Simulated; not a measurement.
Hypothetical diamond Zr, thickness series

The reference is Zr in the diamond structure (space group Fd-3m, No. 227; a = 6.1372 Å; a hypothetical phase, not in the database extracts checked). Axes: x, y, z lie along the cube axes.

Free-standing slabs (2 atom(s) a layer) normal to [110] with 15 Å of vacuum; in-plane cell held at bulk, atoms relaxed. The slab of 4 layers collapsed: its layers merged in pairs into two flat, denser planes (space group Cmme, No. 67), so it is thinner than the slab of 3 layers and no longer has the diamond structure. The slabs of 5, 6 and 7 layers also shrank strongly: they are much thinner than as many layers cut from the bulk, so they are heavily rebuilt, not diamond with a small surface relaxation.

The values are results of PBEsol, scalar-relativistic without spin-orbit coupling, not measurements.

Notes on the quantities. layer's space group: with vacuum.

```tsv
variant	thickness between the outermost nuclei	shortest interatomic distance	layer's space group
base	–	2.657 Å	–
1 layer	–	2.449 Å	Pmma (No. 51)
3 layers	3.70 Å	2.440 Å	Pmma (No. 51)
4 layers	2.68 Å	2.657 Å	–
5 layers	6.74 Å	2.518 Å	Pmma (No. 51)
6 layers	7.77 Å	2.515 Å	Pmna (No. 53)
7 layers	9.57 Å	2.405 Å	Pmma (No. 51)
```

Whether these cells are dynamically stable was not tested. All final runs are without spin polarisation. Whether these hypothetical cells would be magnetic at this level was not tested.
